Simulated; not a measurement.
```yaml
crystal:
  lattice:
    - [0.00000, 0.00000, -6.01737]
    - [0.00000, 6.65239, 0.00000]
    - [6.65239, 0.00000, 0.00000]
  atoms:
    - { symbol: Hf, position: [0.99958, 0.00000, 0.00000] }
    - { symbol: Hf, position: [0.50042, 0.50000, 0.50000] }
    - { symbol: Zr, position: [0.75000, 0.50000, 0.00000] }
    - { symbol: Hf, position: [0.25000, 0.00000, 0.50000] }
    - { symbol: Si, position: [0.75000, 0.00000, 0.50000] }
    - { symbol: Si, position: [0.25000, 0.50000, 0.00000] }
    - { symbol: Si, position: [0.49936, 0.00000, 0.00000] }
    - { symbol: Si, position: [0.00064, 0.50000, 0.50000] }
    - { symbol: O, position: [0.18127, 0.31577, 0.50000] }
    - { symbol: O, position: [0.68103, 0.81654, 0.00000] }
    - { symbol: O, position: [0.93107, 0.00000, 0.68408] }
    - { symbol: O, position: [0.43013, 0.50000, 0.18461] }
    - { symbol: O, position: [0.68103, 0.18346, 0.00000] }
    - { symbol: O, position: [0.18127, 0.68423, 0.50000] }
    - { symbol: O, position: [0.93107, 0.00000, 0.31592] }
    - { symbol: O, position: [0.43013, 0.50000, 0.81539] }
    - { symbol: O, position: [0.56893, 0.18408, 0.50000] }
    - { symbol: O, position: [0.06987, 0.68461, 0.00000] }
    - { symbol: O, position: [0.31873, 0.00000, 0.18423] }
    - { symbol: O, position: [0.81897, 0.50000, 0.68346] }
    - { symbol: O, position: [0.56893, 0.81592, 0.50000] }
    - { symbol: O, position: [0.06987, 0.31539, 0.00000] }
    - { symbol: O, position: [0.81897, 0.50000, 0.31654] }
    - { symbol: O, position: [0.31873, 0.00000, 0.81577] }
```

The mixing enthalpy is taken against the end members in the zircon type (which need not be the stable form of every end member), relaxed in the same cell and mesh.

Values marked by level come from PBE (plane waves to 420 eV, PAW); PBE with spin-orbit coupling (plane waves to 420 eV, PAW); HSE06 (plane waves to 420 eV, PAW). Geometries and values that name no level are of the first. Values not marked SOC have no spin–orbit coupling; PBE gaps are too small against experiment. Its k-point mesh 4×4×4, Fermi–Dirac width 0.01 eV. HSE06 ran on meshes of its own (3×3×3); its edges and gaps are taken over the mesh and over extra points off it, mostly where PBE has its edges.

Problem. Give the composition and order of this alloy cell, and its volume, bond lengths, mixing enthalpy and gap.

Solution. A 24-atom cell of (Hf,Zr)SiO4 started in the zircon structure, site fractions Hf 0.750, Zr 0.250, short-range order -0.33 among the nearest mixed sites of the first mixed sublattice (0 is random, a negative value favours unlike neighbours), space group P-4m2 at the end, an ordered arrangement that its symmetry holds.
| Property | Result |
|---|---|
| volume per atom | 11.10 Å³ |
| Hf–O bonds (within 1.22 times the sum of covalent radii) | 2.208 Å on average, from 2.140 to 2.278 (24) |
| O–Si bonds (within 1.22 times the sum of covalent radii) | 1.638 Å on average, from 1.638 to 1.639 (16) |
| O–Zr bonds (within 1.22 times the sum of covalent radii) | 2.215 Å on average, from 2.146 to 2.283 (8) |
| Hf–Si contacts across shared O–O edges (not bonds) | 3.009 Å on average, from 3.007 to 3.010 (6) |
| mixing enthalpy per site of the mixed sublattice | 1 meV |
| departure of the mean lattice parameter from Vegard's line | under 0.15 %, inside the noise of the relaxations |
| PBE gap over the mesh and listed points off it | 4.69 eV |
| HSE06 gap over the 3×3×3 mesh and extra points off it | 6.45 eV |
| PBE+SOC gap over the mesh and listed points off it | 4.69 eV |
